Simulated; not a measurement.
```
CELL_PARAMETERS angstrom
      4.13330     0.00000     0.00000
     -2.06665     3.57955     0.00000
      0.00000     0.00000    34.40000
ATOMIC_POSITIONS crystal
  I  0.66667 0.33333 0.25226
  Mg 0.00000 0.00000 0.30111
  I  0.33333 0.66667 0.34982
  I  0.66667 0.33333 0.45130
  Mg 0.33333 0.66667 0.50000
  I  0.00000 0.00000 0.54867
  I  0.66667 0.33333 0.65018
  Mg 0.00000 0.00000 0.69891
  I  0.33333 0.66667 0.74775
```

Levels used, each named beside its values: PBE+D3(BJ) (plane waves to 420 eV, PAW); PBE+D3(BJ) with spin-orbit coupling (plane waves to 420 eV, PAW). Geometries and values that name no level are of the first. Values not marked SOC have no spin–orbit coupling; PBE gaps are too small against experiment. Its k-point mesh 9×9×1, Fermi–Dirac width 0.01 eV. A dipole correction is on.

Task: Name the layers and their stacking, and give its gap.

Result: 3 layers of MgI2, started at antiparallel, shifted by (1/3,2/3) (MgI2 octahedral (1T); facing atoms over hollows or bridges).
* **step of the vacuum level across the stack (top less bottom)**: -0.01 eV
* **PBE gap over the mesh and listed points off it**: 3.50 eV, indirect (lowest direct gap 3.89 eV)
* **valence and conduction edges under the vacuum level of the lower face**: 6.34 and 2.84 eV
* **PBE+SOC gap at the same geometry**: 3.14 eV
